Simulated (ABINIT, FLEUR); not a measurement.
An ABINIT input for a self-consistent single point of a (001) slab of BiTeBr (cut from a parent of space group no. 156; 3 atoms in the cell) (DFT, PBE, plane waves, PAW (JTH v2.0 PBE PAW)):

```
# BiBrTe, JTH v2.0 PBE PAW
pp_dirpath "./"
pseudos "Bi.GGA_PBE-JTH.xml, Te.GGA_PBE-JTH.xml, Br.GGA_PBE-JTH.xml"
acell 4.3359189984 4.3359189984 19.5946000000 Angstrom
rprim
         1.0000000000   -0.0000000576    0.0000000000
        -0.4999999501    0.8660254326    0.0000000000
         0.0000000000    0.0000000000    1.0000000000
natom 3
ntypat 3
znucl 83 52 35
typat 1 2 3
xcart
         0.0000000000    0.0000000000    9.8601006930
         0.0000001441    2.5033440009   11.5945950904
         2.1679595713    1.2516718756    8.0000049096
      Angstrom
ecut 20
pawecutdg 40
pawxcdev 0
ixc 11
occopt 7
tsmear 0.2 eV
nband 19
kptopt 1
ngkpt 9 9 1
nshiftk 1
shiftk 0 0 0
nstep 60
toldfe 1.0e-09
diemac 20
prtwf 0
prtden 0
prtvol 1
enunit 2
```

Give the FLEUR input for the same structure, mesh, smearing and functional.

One input that does it (others would too):

Input of the input generator:

```
scf BiBrTe
&input film=f /
4.3359189984 -0.0000002496 0.0000000000
-2.1679592830 3.7550161262 0.0000000000
0.0000000000 0.0000000000 19.5946000000
1.8897261246
1.0 1.0 1.0

3
83 0.0000000000 0.0000000000 0.5032050000
52 0.3333333333 0.6666666667 0.5917240000
35 0.6666666667 0.3333333333 0.4082760000

&comp jspins=1 /
&kpt div1=9 div2=9 div3=1 /
&end /
```

```xml
<?xml version="1.0" encoding="UTF-8" standalone="no"?>
<fleurInput fleurInputVersion="0.39">
   <comment>
      scf BiBrTe                                                                                          
   </comment>
   <calculationSetup>
      <cutoffs Kmax="3.8" Gmax="11.4" GmaxXC="11.4" numbands="0"/>
      <scfLoop itmax="100" minDistance="0.00001" maxIterBroyd="15" imix="Anderson" alpha="0.05" precondParam="0.0" spinf="2.0"/>
      <coreElectrons ctail="T" frcor="F" kcrel="0" coretail_lmax="0"/>
      <xcFunctional name="pbe" relativisticCorrections="F"/>
      <magnetism jspins="1"/>
      <soc l_soc="F" theta="0.0" phi="0.0" spav="F"/>
      <expertModes spex="0" secvar="F"/>
      <geometryOptimization l_f="T" forcealpha="1.0" forcemix="BFGS" epsdisp="0.00001" epsforce="0.00001"/>
      <ldaU l_linMix="F" mixParam="0.05" spinf="1.0"/>
   </calculationSetup>
   <cell>
      <bzIntegration valenceElectrons="38.0" mode="gauss" fermiSmearingEnergy="0.00734986">
         <kPointListSelection listName="default-1"/>
         <!-- k-points included here -->
         <xi:include xmlns:xi="http://www.w3.org/2001/XInclude" href="kpts.xml"> </xi:include>
      </bzIntegration>
      <!-- symmetry operations included here -->
      <xi:include xmlns:xi="http://www.w3.org/2001/XInclude" href="sym.xml"> </xi:include>
      <bulkLattice scale="1.0">
         <bravaisMatrix>
            <row-1>    8.1936994054259458    -0.0000004716756407     0.0000000000000000</row-1>
            <row-2>   -4.0968492941541843     7.0959520719744305     0.0000000000000000</row-2>
            <row-3>    0.0000000000000000     0.0000000000000000    37.0284275210871598</row-3>
         </bravaisMatrix>
      </bulkLattice>
   </cell>
   <atomSpecies>
      <species name="Bismuth (Bi)" element="Bi" atomicNumber="83">
         <mtSphere radius="2.68" gridPoints="925" logIncrement="0.015"/>
         <atomicCutoffs lmax="10" lnonsphr="8"/>
         <electronConfig flipSpins="F">
            <coreConfig>(1s1/2) (2s1/2) (2p1/2) (2p3/2) (3s1/2) (3p1/2) (3p3/2) (4s1/2) (3d3/2) (3d5/2) (4p1/2) (4p3/2) (5s1/2) (4d3/2) (4d5/2) (5p1/2) (5p3/2) (4f5/2) (4f7/2)</coreConfig>
            <valenceConfig>(6s1/2) (5d3/2) (5d5/2) (6p1/2) (6p3/2)</valenceConfig>
            <stateOccupation state="(6p1/2)" spinUp="0.5" spinDown="0.5"/>
            <stateOccupation state="(6p3/2)" spinUp="1.0" spinDown="1.0"/>
         </electronConfig>
         <energyParameters s="6" p="6" d="6" f="5"/>
         <lo type="SCLO" l="2" n="5" eDeriv="0"/>
      </species>
      <species name="Tellurium (Te)" element="Te" atomicNumber="52">
         <mtSphere radius="2.68" gridPoints="925" logIncrement="0.014"/>
         <atomicCutoffs lmax="10" lnonsphr="8"/>
         <electronConfig flipSpins="F">
            <coreConfig>(1s1/2) (2s1/2) (2p1/2) (2p3/2) (3s1/2) (3p1/2) (3p3/2) (4s1/2) (3d3/2) (3d5/2) (4p1/2) (4p3/2)</coreConfig>
            <valenceConfig>(5s1/2) (4d3/2) (4d5/2) (5p1/2) (5p3/2)</valenceConfig>
            <stateOccupation state="(5p1/2)" spinUp="0.6666666666667" spinDown="0.6666666666667"/>
            <stateOccupation state="(5p3/2)" spinUp="1.3333333333333" spinDown="1.3333333333333"/>
         </electronConfig>
         <energyParameters s="5" p="5" d="5" f="4"/>
         <lo type="SCLO" l="2" n="4" eDeriv="0"/>
      </species>
      <species name="Bromine (Br)" element="Br" atomicNumber="35">
         <mtSphere radius="2.68" gridPoints="925" logIncrement="0.014"/>
         <atomicCutoffs lmax="10" lnonsphr="8"/>
         <electronConfig flipSpins="F">
            <coreConfig>(1s1/2) (2s1/2) (2p1/2) (2p3/2) (3s1/2) (3p1/2) (3p3/2) (3d3/2) (3d5/2)</coreConfig>
            <valenceConfig>(4s1/2) (4p1/2) (4p3/2)</valenceConfig>
            <stateOccupation state="(4p1/2)" spinUp="0.8333333333333" spinDown="0.8333333333333"/>
            <stateOccupation state="(4p3/2)" spinUp="1.6666666666667" spinDown="1.6666666666667"/>
         </electronConfig>
         <energyParameters s="4" p="4" d="4" f="4"/>
      </species>
   </atomSpecies>
   <atomGroups>
      <atomGroup species="Bismuth (Bi)">
         <relPos label="                   1">.0000000000 .0000000000 -.4967950000</relPos>
         <force calculate="T" relaxXYZ="TTT"/>
      </atomGroup>
      <atomGroup species="Tellurium (Te)">
         <relPos label="                   2">1.000/3.000 -1.000/3.000 -.4082760000</relPos>
         <force calculate="T" relaxXYZ="TTT"/>
      </atomGroup>
      <atomGroup species="Bromine (Br)">
         <relPos label="                   3">-1.000/3.000 1.000/3.000 .4082760000</relPos>
         <force calculate="T" relaxXYZ="TTT"/>
      </atomGroup>
   </atomGroups>
   <output dos="F" band="F" slice="F">
      <checks vchk="F" cdinf="F"/>
      <bandDOS minEnergy="-.5*Htr" maxEnergy="0.5*Htr" sigma="0.015" storeEVData="T"/>
      <vacuumDOS vacdos="F" integ="F" star="F" nstars="0" locx1="0.0" locy1="0.0" locx2="0.0" locy2="0.0" nstm="0" tworkf="0.0"/>
      <unfoldingBand unfoldBand="F" supercellX="1" supercellY="1" supercellZ="1"/>
      <plotting iplot="0" polar="F">
         <plot TwoD="T" vec1="  1.0  0.0  0.0" vec2="  0.0  1.0  0.0" vec3="  0.0  0.0  1.0" zero="  0.0  0.0  0.0" file="plot"/>
      </plotting>
      <chargeDensitySlicing numkpt="0" minEigenval="0.0" maxEigenval="0.0" nnne="0" pallst="F"/>
      <specialOutput eonly="F"/>
      <magneticCircularDichroism mcd="F" energyLo="-10.0" energyUp="0.0"/>
   </output>
  <!-- We include the file relax.xml here to enable relaxations (see documentation) -->
  <xi:include xmlns:xi="http://www.w3.org/2001/XInclude" href="relax.xml"> <xi:fallback/> </xi:include>
</fleurInput>
```

Basis, cutoffs, solver keys and any potentials are the target program's own. This input uses DFT, PBE, all-electron FLAPW (FLEUR), scalar-relativistic valence.

The starting cell comes from a database of computed structures (which also holds hypothetical and non-ambient phases and stackings), without a prior relaxation at this level. The slab is cut from that crystal, and its faces are unrelaxed. Its lattice was rescaled in the plane by a random factor within 2.5 % of one.
